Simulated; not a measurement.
# TaCo₃ (space group R-3m, No. 166; non-magnetic)

```xyz
12
Lattice="2.5464 1.4702 6.1704 -2.5464 1.4702 6.1704 0.0000 -2.9404 6.1704" Properties=species:S:1:pos:R:3 pbc="T T T"
Ta     0.0000     0.0000     0.0000
Ta     0.0000     0.0000     4.0483
Ta     0.0000     0.0000    14.4630
Co     0.0000     1.4702     6.1704
Co    -1.2732    -0.7351     6.1704
Co     1.2732    -0.7351     6.1704
Co     1.2020    -0.6940    10.3019
Co    -1.2020     0.6940     8.2093
Co     0.0000     1.3880    10.3019
Co     0.0000    -1.3880     8.2093
Co    -1.2020    -0.6940    10.3019
Co     1.2020     0.6940     8.2093
```

The values are results of plane-wave PAW DFT at the PBEsol level (unnamed code 420 eV), spin-orbit coupling left out, not measurements. k-mesh 9×9×9 (Γ-centred); smearing 0.05 eV (Fermi–Dirac).

| Item | Result |
|---|---|
| Volume per atom | 11.55 Å³ |
| Density | 12.86 g/cm³ |
| Band gap | zero |
| Total energy | -6271.650 eV/atom (σ→0; compares only within this code and set-up) |

No phonon test of stability was made. Starting moments died away, wholly or in part, for the base; another magnetic solution may exist. All final runs are without spin polarisation.
